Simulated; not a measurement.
Start from GaN in the zinc blende structure (space group F-43m, No. 216; a = 4.5485 Å). Axes: x, y, z lie along the cube axes.

Calculations: PBE (plane waves to 420 eV, PAW, no SOC).

Strains are applied to the cell and any free atomic positions relax.

One change was made to it. Results:

The energy grows by 0.9 meV/atom; the pressure (mean of the normal stresses, compression positive) goes from zero to 17.7 kbar; the valence-band top at Γ (three highest levels, from the VBM) becomes 0.00, -0.05, -0.05 eV (base: 0.00, 0.00, 0.00 eV).

What was done to the base?
(A) uniaxial strain ε_zz = +1.50 %
(B) uniaxial strain ε_zz = −0.50 %
(C) uniaxial strain ε_zz = −3.00 %
(D) uniaxial strain ε_zz = −1.00 %

D, uniaxial strain ε_zz = −1.00 %. For comparison, the valence-band top at Γ in the other runs: uniaxial strain ε_zz = −3.00 % gives 0.00, -0.13, -0.13 eV; uniaxial strain ε_zz = +1.50 % gives 0.00, 0.00, -0.07 eV; uniaxial strain ε_zz = −0.50 % gives 0.00, -0.02, -0.02 eV.

The levels and masses belong to the bands next to the band gap. No phonon test of stability was made. This is not the structure that GaN has at room temperature and ambient pressure.

The program is an electronic-structure code.
